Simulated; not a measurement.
Unnamed-code run on a (001) slab of CaO (cut from a parent of space group no. 225; 8 atoms in the cell): self-consistent single point.

Method of the run: LDA (PW92), PAW files made with PBE (plane waves; the unnamed code).

```
CELL_PARAMETERS angstrom
      3.34237     0.00000     0.00000
     -3.34237     3.34237     0.00000
      0.00000     0.00000    21.21070
ATOMIC_POSITIONS crystal
  Ca 0.00000 0.00000 0.44334
  Ca 0.00000 0.50000 0.33002
  Ca 0.00000 0.00000 0.66998
  Ca 0.00000 0.50000 0.55666
  O  0.00000 0.50000 0.44334
  O  0.00000 0.00000 0.33002
  O  0.00000 0.50000 0.66998
  O  0.00000 0.00000 0.55666
```

Reference input (self-consistent single point, DFT, PBE, plane waves, PAW files): kpoints.mp_grid.grid = 9 9 1; hamiltonian.xc = pbe; hamiltonian.pseudopotentials = {kind: paw} (the program's default PAW files); scf.occupations.method = methfessel_paxton; scf.occupations.width = 0.0073 Ry. This run's input differs from it in these lines:

Unnamed-code input:
```diff
@@ -17,3 +17,3 @@
 hamiltonian:
-  xc: pbe
+  xc: lda
   pseudopotentials: { paw: { folder: ./paw }, kind: paw }
```

Log, with long lists cut:

```
SCF iter   1: F=—  HF=-9333.643525 eV  |F-HF|=—  |Δ(HF+E_count)|=         —  Δρ=9.62e-2  dr2=2.90e1  ethr=3.10e-3  ⟨swp⟩=16.4  Hψ=4524  notcnv=0
all-band conjugate gradients solve this SCF's bands
preconditioner: auto → Resta (q_TF=auto, 2.194 Å⁻¹)
SCF iter   2: F=—  HF=-9327.095161 eV  |F-HF|=—  |Δ(HF+E_count)|=    6.55e0  S|Δr|=    0.00e0  Δρ=6.95e-2  dr2=7.00e0  ethr=3.10e-3  ⟨swp⟩=4.8  Hψ=1564  notcnv=0  defer=42
   [... lines left out ...]
SCF iter   8: F=—  HF=-9325.302365 eV  |F-HF|=—  |Δ(HF+E_count)|=   2.46e-5  S|Δr|=    0.00e0  Δρ=6.14e-5  dr2=8.72e-6  ethr=4.36e-7  ⟨swp⟩=2.0  Hψ=740  notcnv=0  defer=46
SCF iter   9: F=—  HF=-9325.302533 eV  |F-HF|=—  |Δ(HF+E_count)|=   1.68e-4  S|Δr|=    0.00e0  Δρ=2.26e-5  dr2=1.63e-6  ethr=1.36e-8  ⟨swp⟩=2.3  Hψ=991  notcnv=0  defer=46
SCF iter  10: F=-9325.302533 eV  HF=-9325.302533 eV  |F-HF|=1.87e-8  |Δ(HF+E_count)|=   1.24e-7  S|Δr|=    0.00e0  Δρ=3.41e-6  dr2=3.32e-8  ethr=1.56e-10  ⟨swp⟩=21.4  Hψ=4596  notcnv=0
SCF 1 converged in 10 iterations: F = -9325.302533 eV  dr2 = 3.32e-8
Stability not checked (fill_not_monotonic)
Free energy (F): -9325.302533 eV
Internal energy: -9325.302533 eV  (E = F + TS)
E sigma→0 (E₀):  -9325.302533 eV
Fermi energy:    2.668467 eV
--- Forces (eV/Å), atoms counted from 1 ---
  atom   1  Ca     0.00000000     0.00000000    -0.10476455
  atom   2  Ca     0.00000000     0.00000000     0.20604465
  atom   3  Ca    -0.00000000     0.00000000    -0.20604465
  atom   4  Ca    -0.00000000     0.00000000     0.10476455
  atom   5  O      0.00000000     0.00000000    -0.15261772
   [... lines left out ...]
  atom   8  O     -0.00000000     0.00000000     0.15261772
--- Stress (GPa, compression-positive) ---
       -3.254206       0.000000       0.000000
        0.000000      -3.254206      -0.000000
        0.000000      -0.000000      -2.574585
  P = ⅓ Tr σ = -3.0277 GPa (-30.277 kbar)
  The stress holds the Pulay correction. Without it, at fixed plane waves, as pw.x and ABINIT print it: P = -3.1998 GPa
```

The run converged in 10 iterations. Against the reference run the largest force goes from 0.152 to 0.408 eV/Å and the gap on the mesh goes from 2.922 to 3.077 eV.

The starting cell comes from a database of computed structures (which also holds hypothetical and non-ambient phases and stackings), without a prior relaxation at this level. The slab is cut from that crystal, and its faces are unrelaxed. Its lattice was rescaled in the plane by a random factor within 2.5 % of one. Spin polarisation is off, though cut faces can carry moments; a gap of a slab can lie between surface states.
